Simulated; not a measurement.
The reference is TaN in the rock salt structure (space group Fm-3m, No. 225; a = 4.416 Å; relaxed with 0.1 eV smearing). Axes: x, y, z lie along the cube axes.

The values are results of plane-wave PAW DFT at the PBE level (unnamed code 420 eV), no SOC, earlier PAW set, not measurements.

For the base:

The shortest interatomic distance is 220.8 pm.

One thing is altered: strain tensor (xx, yy, zz, yz, xz, xy) = (+0.45, −0.19, −1.74, +0.90, −0.20, −0.33) %, atoms relaxed at fixed cell.

Task: Predict the new stress.

Result: The stress (xx, yy, zz, yz, xz, xy; compression positive) amounts to (-0.5, 3.3, 13.6, -1.3, 0.3, 0.3) GPa.

Task: Predict the new shortest interatomic distance.

Result: The shortest interatomic distance drops by 3.8 pm, from 220.8 pm to 217.0 pm.

Stability against distortions was not tested. The final runs are not spin-polarised. This is not the structure that TaN has at room temperature and ambient pressure.
